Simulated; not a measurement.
# TlBr: biaxial strain −1.00 %, plane normal [001], relaxed out of plane

Consider TlBr in the CsCl type structure (space group Pm-3m, No. 221; a = 3.915 Å). Axes: x, y, z lie along the cube axes.

Now apply this change: biaxial strain −1.00 %, plane normal [001], relaxed out of plane (Cartesian); in-plane vectors clamped, the third vector and the atoms free.

Method: plane-wave PAW DFT at the PBEsol level (unnamed code 420 eV), scalar-relativistic without spin-orbit coupling. k-mesh 9×9×9 (Γ-centred); smearing 0.05 eV (Fermi–Dirac).

```json
[
 {"quantity": "volume per atom", "base": "29.99 Å³", "changed": "29.65 Å³", "shift": "-0.34 Å³"},
 {"quantity": "space group", "base": "Pm-3m (No. 221)", "changed": "P4/mmm (No. 123)", "shift": "–"},
 {"quantity": "energy relative to the base (free energy F)", "base": "0 meV/atom", "changed": "+0.9 meV/atom", "shift": "+0.9 meV/atom"},
 {"quantity": "pressure (mean of the normal stresses, compression positive)", "base": "0.00 GPa", "changed": "0.31 GPa", "shift": "+0.31 GPa"},
 {"quantity": "band gap", "base": "1.59 eV", "changed": "1.47 eV", "shift": "-0.113 eV"},
 {"quantity": "gap character", "base": "–", "changed": "indirect, Z → X", "shift": "–"},
 {"quantity": "smallest direct gap", "base": "1.59 eV", "changed": "1.53 eV", "shift": "-0.053 eV"},
 {"quantity": "electron mass", "base": "0.14 mₑ along k, 0.20 mₑ across (at X)", "changed": "0.13 mₑ along k, 0.20 mₑ across (at X)", "shift": "–"},
 {"quantity": "hole mass", "base": "0.20 mₑ along k, 0.43 mₑ across (at X)", "changed": "0.19 mₑ along k, 0.43 mₑ across (at X)", "shift": "–"},
 {"quantity": "valley order (the lowest conduction-band minima on the path, energy above the VBM, named in the base's zone)", "base": "X along ⟨100⟩ 1.59 eV; R along ⟨111⟩ 1.81 eV", "changed": "X along [010] 1.47 eV; X along [001] 1.59 eV; R along [111] 1.68 eV", "shift": "–"},
 {"quantity": "out-of-plane strain", "base": "–", "changed": "+0.88 %", "shift": "–"},
 {"quantity": "ratio −ε⊥/ε∥", "base": "–", "changed": "0.88", "shift": "–"},
 {"quantity": "mean in-plane stress (compression positive)", "base": "–", "changed": "+0.5 GPa", "shift": "–"}
]
```

Final structure (turned so that z lies along the plane normal):

```yaml
crystal:
  lattice:
    - [3.87539, 0.00000, 0.00000]
    - [0.00000, 3.87539, 0.00000]
    - [0.00000, 0.00000, 3.94898]
  atoms:
    - { symbol: Tl, position: [0.00000, 0.00000, 0.00000] }
    - { symbol: Br, position: [0.50000, 0.50000, 0.50000] }
```

Cost of the whole job for the changed cell (relaxation, final SCF and bands): around 19 core-seconds (rough).

With Tl present, leaving out spin-orbit coupling can change the band edges. Effective masses come from finite differences of ±0.01 Å⁻¹. Along k means along the line from Γ to the band edge. No phonon test of stability was made. Labels are those of the standard path for the cell's own space group.
